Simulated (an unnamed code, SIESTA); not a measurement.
# Pt₃Ti (P1, 4 atoms in the cell) computed with different codes at matched settings

Self-consistent single point.

```yaml
crystal:
  lattice:
    - [3.92000, 0.00000, 0.00000]
    - [0.00000, 3.92000, 0.00000]
    - [0.00000, 0.00000, 3.92000]
  atoms:
    - { symbol: Ti, position: [0.99370, 0.01374, 0.01280] }
    - { symbol: Pt, position: [0.01022, 0.48850, 0.49204] }
    - { symbol: Pt, position: [0.48836, 0.01025, 0.49282] }
    - { symbol: Pt, position: [0.50772, 0.48751, 0.00234] }
```

Shared settings, as the unnamed code writes them: kpoints.mp_grid.grid = 5 5 5; magnetization.spin_orbit = true; scf.occupations.method = gaussian; scf.occupations.width = 0.0073 Ry. Potentials and cutoffs stand in the table.

```
code                                                                                                                                                         model  pressure (GPa)  largest force (eV/Å)       cutoff
------  ----------------------------------------------------------------------------------------------------------------------------------------------------------  --------------  --------------------  -----------
SIESTA  GGA PBE with spin-orbit coupling, numerical atomic orbitals DZP, PseudoDojo PBE fully relativistic norm-conserving potentials (rewritten from UPF to PSML)               –                 1.942  grid 350 Ry
unnamed                                                                                                                    PBE with spin-orbit coupling, PAW files            6.65                 1.454      default
```

Size of the force on each atom (eV/Å): Sizes of forces hide their directions.

```tsv
code	Ti1	Pt2	Pt3	Pt4
SIESTA	0.968	1.627	1.942	1.371
unnamed code	0.587	1.206	1.454	0.961
```

A dash marks a value that a program does not give, or that is left out as unsure.

The spread over the programs that give each value: largest force within 0.488 eV/Å.

SIESTA uses small atom-centred bases, whose incompleteness enters pressures, forces and empty levels differently from a plane-wave cutoff.

The starting cell has typed, rounded lattice constants, without a prior relaxation at this level. Its atoms were displaced at random from the sites of space group no. 221.

Keys are those of the unnamed code.
